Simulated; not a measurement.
Worked calculations on one periodic cell of amorphous Al28O45La2: Al28O45La2, 75 atoms, volume 846.3 Å³, made by a melt-quench on the CHGNet potential and relaxed with DFT. O atoms were pushed apart under 1.9 Å during the dynamics, to hinder bonds among them. It is a model cell: composition and starting density were chosen by hand, and all elements were melted together. Cycles of charging were run to anneal it. Calculation: PBE, scalar-relativistic without spin-orbit coupling (plane waves to 420 eV, PAW). Sampling: a 2×2×2 Γ-centred mesh; Fermi-Dirac width 0.02 eV; no spin polarisation. Its volume was held where the quench left it, its shape was held as a cube, and it stands at a mean pressure of 3.1 GPa with stress components up to 5.7 GPa; the relaxation ran on the zone centre alone. Its density went from a set 3.44 to 3.44 g/cm³. The cell is small and was quenched far faster than a real film, so it is one sample of the glass.

Count formal charges (Al +3, O -2, La +3). What does the count lead one to expect at the Fermi level, and what does the calculation give?

28 × (+3) + 45 × (-2) + 2 × (+3) = 0. The charges balance, so the anion-derived valence states can be full and a gap can open. On this mesh the highest filled and lowest empty level lie 3.46 eV apart, the PBE gap of this cell, with a localised state at one edge or both.

Four energies for an added electron at PBE on the zone centre alone (charged cells in a uniform background, spin-polarised): neutral at the neutral geometry -53186.950 eV; charged at the neutral geometry -53177.719 eV; charged and relaxed -53177.756 eV; neutral at the charged geometry -53186.906 eV.

Find the two relaxation energies and their sum, the reorganisation energy.

On charging: -53177.719 − (-53177.756) = 0.037 eV. On discharging: -53186.906 − (-53186.950) = 0.044 eV. The sum is 0.081 eV. The carrier's level spreads over 53 of the 75 atoms' worth, more than a fifth of the atoms or a third of the atoms of its main element (six at least), and the sum is small, so it counts as a band carrier, whose relaxation energy shrinks as the cell grows. PBE's self-interaction favours spread-out carriers, so a hybrid can localise more.

Four energies for a hole at PBE on the zone centre alone (charged cells in a uniform background, spin-polarised): neutral at the neutral geometry -53186.950 eV; charged at the neutral geometry -53192.532 eV; charged and relaxed -53192.706 eV; neutral at the charged geometry -53186.659 eV.

Find the two relaxation energies and their sum, the reorganisation energy.

On charging: -53192.532 − (-53192.706) = 0.174 eV. On discharging: -53186.659 − (-53186.950) = 0.291 eV. The sum is 0.465 eV. The carrier's level spreads over 8 of the 75 atoms' worth, so it counts as partly localised, most on one O atom with neighbours Al 1.74 Å, Al 1.94 Å, Al 1.98 Å (neutral geometry). The values are uncorrected: the image energy of a point charge in this cell, 2.84 × 14.40 / (2 × 9.5) = 2.2 eV before screening, is screened by electrons alone at the fixed geometry and by ions too after relaxing, and the carrier can be spread before it relaxes, so each term can be off by up to that value times 1/ε∞, some tenths of an eV. PBE's self-interaction favours spread-out carriers, so a hybrid can localise more.
